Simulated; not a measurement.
AlP (model structure, within 0.1 Å of Fm-3m, No. 225, 4 atoms in the cell): volume per atom by level of theory

No measured value is used here.

| level (code) | value (Å³/atom) |
|---|---|
| PBE | 16.30 |
| PBEsol | (withheld) |
| PBE-D3(BJ) | 15.70 |

### Question
Some entries are withheld; supply them.

### Answer

- PBEsol, value (Å³/atom): 15.94

The program's density-functional and Hartree–Fock values are scalar-relativistic unless marked +SOC, with PAW data made under PBE.

A model structure was made by putting elements into a prototype or built by hand; it is no filed structure, need not be a known phase, and can be a saddle point held by its symmetry.
